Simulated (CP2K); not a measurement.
# A short convergence ladder for zinc-blende BN (2 atoms in the cell, R3m with one atom displaced)

```
CELL_PARAMETERS angstrom
      2.54341     0.00000     0.00000
      1.27171     2.20266     0.00000
      1.27171     0.73422     2.07668
ATOMIC_POSITIONS crystal
  B  0.00803 0.00803 0.00803
  N  0.25000 0.25000 0.25000
```

Base method: PBE, GPW, DZVP-MOLOPT-SR-GTH basis, GTH-PBE potentials (GTH_POTENTIALS) (CP2K).

Base settings: CUTOFF = 400 Ry; REL_CUTOFF = 40 Ry; SMEAR/METHOD = FERMI_DIRAC; ELECTRONIC_TEMPERATURE = 232.09 K; KPOINTS/SCHEME = MONKHORST-PACK 5 5 5; XC_FUNCTIONAL = PBE; B/BASIS_SET = DZVP-MOLOPT-SR-GTH-q3; B/POTENTIAL = GTH-PBE-q3; N/BASIS_SET = DZVP-MOLOPT-SR-GTH-q5; N/POTENTIAL = GTH-PBE-q5.

**The width of Fermi-Dirac smearing**

The mesh stays at the base's, so the ladder's end is converged at best in this setting alone.

BN is an insulator, so once the width is small against the gap the occupations stop changing and the energies no longer depend on it.

Only energies are tabulated; pressure and forces also settle at the narrow widths.

```csv
ELECTRONIC_TEMPERATURE,free energy less the last step's (meV/atom),energy extrapolated to zero width less the last step's (meV/atom)
11604.5 K,-20.87,29.46
5802.26 K,-0.42,0.98
2320.9 K,0.00,0.00
1160.45 K,0.00,0.00
```

Widest ELECTRONIC_TEMPERATURE that holds the free energy within 5 meV/atom of the last step, with all finer ones: 5802.26 K; the step before is off by 21 meV/atom.

Widest ELECTRONIC_TEMPERATURE that holds the energy extrapolated to zero width within 0.5 meV/atom of the last step, with all finer ones: 2320.9 K; the step before is off by 0.98 meV/atom.

On the base run: the starting cell has typed, rounded lattice constants, without a prior relaxation at this level. Its lattice was rescaled by up to half a per cent. One atom was moved a little off its site on purpose. Values carry the incompleteness of an atom-centred basis. In the base run, with a pressure of about 11 GPa the cell is away from its equilibrium volume at this level. In the base run, forces exceed 1 eV/Å. A gap is left out here, as mesh or smearing make it unsure.
